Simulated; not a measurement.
System: interstitial H in spinel ZnGa2O4 (charge state +1). The step: a direct jump of one H atom (a rearrangement that moves the defect's centre by under 1 Å); the atom moves 0.93 Å along (-0.06, 0.07, 0.07) of the unit cell; the moving atom starts with neighbours O at 0.98, O at 2.02; Zn at 2.19 Å and ends with O at 0.98, O at 2.02; Zn at 2.19 Å. DFT values are from the program (plane-wave PAW, 420 eV unless said) in a cell of 56 host sites, spin-restricted, static, with no finite-size correction. The charge state is imposed; whether it is stable for some Fermi level was not computed. Sites that were not tried may lie lower. For the PBE band: the saddle point's order was not checked, and it lies on a symmetry element of the cell, where a band can be held.

```tsv
Level	Forward barrier (eV)	Cost of the band or of the saddle's single point
CHGNet universal potential (has no charge state), its own band	0.32	-
PBE, the Γ point alone, band relaxed	0.39	very roughly 5 core-minutes
PBE, a 2×2×2 k-point mesh shifted by half a step, same geometries	0.38	very roughly 80 core-seconds
r2SCAN at 500 eV, the Γ point alone, same geometries	…	about 40 core-seconds (a rough figure)
```

Complete the blanks.


- r2SCAN at 500 eV, the Γ point alone, same geometries, Forward barrier (eV): 0.47

The program is a quantum-chemistry and plane-wave code.
